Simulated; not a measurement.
Functionals compared on the (010) surface of monoclinic HfO2 in its 1x1 cell (cut with top plane O, bottom plane O), relaxed from an ideal cut (the real face may reconstruct), outermost plane spacing 0.67 Å in the ideal cut (one of several cuts of this face), with 1 Hf a cell over the bulk's ratio, in the program (plane waves, PAW). The structure was relaxed with PBE; the other rows are single points on it, each with its references at the same level. Cutoff 420 eV (500 eV for r2SCAN). Ionisation potential less electron affinity is the bulk band gap; PBE's edges come from a band calculation, the others move with the bulk's levels on the slab's mesh.

Model: 28-atom slab, Hf10O18, 12.2 Å thick at the start, 5x5x1 mesh, Fermi-Dirac 0.025 eV, dipole correction, all atoms relaxed; symmetry of the start imposed; no spin, no spin-orbit, no U. These notes are the PBE run's.

```csv
functional,ionisation potential (eV),electron affinity (eV),gap of the slab on its k-mesh (eV),highest filled level below the top vacuum level (eV),rough cost of the single point
PBE,7.53,3.49,0.38,4.29,–
LDA,7.69,3.84,0.34,4.51,about 2.4 core-minutes (a rough figure)
PBEsol,7.52,3.59,0.37,4.33,about 2.4 core-minutes (a rough figure)
RPBE,7.45,3.32,0.39,4.17,around 2.4 core-minutes (rough)
r2SCAN,7.92,3.38,0.47,4.39,about 4 core-minutes (a rough figure)
```

The program is a code for electronic structure.
